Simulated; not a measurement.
**A computed series for Sr3Zr2O7: response to strain**

Consider Sr3Zr2O7 (space group I4/mmm, No. 139; the untilted parent structure, from a computed database; at room temperature the real compound has tilted ZrO₆ octahedra, and the symmetry held here keeps such tilts out).

```yaml
crystal:
  lattice:
    - [-2.06103, 2.06103, 10.40515]
    - [2.06103, -2.06103, 10.40515]
    - [2.06103, 2.06103, -10.40515]
  atoms:
    - { symbol: Sr, position: [0.50000, 0.50000, 0.00000] }
    - { symbol: Sr, position: [0.68609, 0.68609, 0.00000] }
    - { symbol: Sr, position: [0.31391, 0.31391, 0.00000] }
    - { symbol: Zr, position: [0.89964, 0.89964, 0.00000] }
    - { symbol: Zr, position: [0.10036, 0.10036, 0.00000] }
    - { symbol: O, position: [0.40164, 0.90164, 0.50000] }
    - { symbol: O, position: [0.59836, 0.09836, 0.50000] }
    - { symbol: O, position: [0.90164, 0.40164, 0.50000] }
    - { symbol: O, position: [0.09836, 0.59836, 0.50000] }
    - { symbol: O, position: [0.80015, 0.80015, 0.00000] }
    - { symbol: O, position: [0.19985, 0.19985, 0.00000] }
    - { symbol: O, position: [0.00000, 0.00000, 0.00000] }
```

Cartesian axes are those of the cell as printed.

Strains are applied to the cell and any free atomic positions relax; under biaxial strain the out-of-plane vector relaxes too; under stress the whole cell relaxes.

All numbers come from Kohn–Sham DFT with the PBEsol functional, run with PAW and 420 eV plane waves, scalar-relativistic without spin-orbit coupling.

Notes on the quantities. pressure: mean of the normal stresses, compression positive; energy relative to the base: free energy F.

```json
[
 {"change": "base", "smallest direct gap": "3.34 eV", "band gap": "3.18 eV", "pressure": "0.00 GPa", "energy relative to the base": "0 meV/atom", "volume per atom": "14.73 Å³"},
 {"change": "biaxial strain −0.14 %, plane normal [001], relaxed out of plane", "smallest direct gap": "3.35 eV", "band gap": "3.19 eV", "pressure": "0.28 GPa", "energy relative to the base": "+0.1 meV/atom", "volume per atom": "14.70 Å³"},
 {"change": "isotropic strain −2.54 %", "smallest direct gap": "3.31 eV", "band gap": "3.27 eV", "pressure": "12.65 GPa", "energy relative to the base": "+40 meV/atom", "volume per atom": "13.64 Å³"},
 {"change": "uniaxial strain ε_xx = −0.50 %", "smallest direct gap": "3.35 eV", "band gap": "___", "pressure": "___", "energy relative to the base": "___", "volume per atom": "14.66 Å³"},
 {"change": "uniaxial stress, 1 GPa compression along z", "smallest direct gap": "3.31 eV", "band gap": "3.16 eV", "pressure": "–", "energy relative to the base": "+0.2 meV/atom", "volume per atom": "14.70 Å³"}
]
```

### Question
Some entries are withheld; estimate them.

### Answer

- uniaxial strain ε_xx = −0.50 %, band gap: 3.20 eV
- uniaxial strain ε_xx = −0.50 %, pressure: 0.72 GPa
- uniaxial strain ε_xx = −0.50 %, energy relative to the base: +0.3 meV/atom

Stability under load was not tested beyond the relaxation.
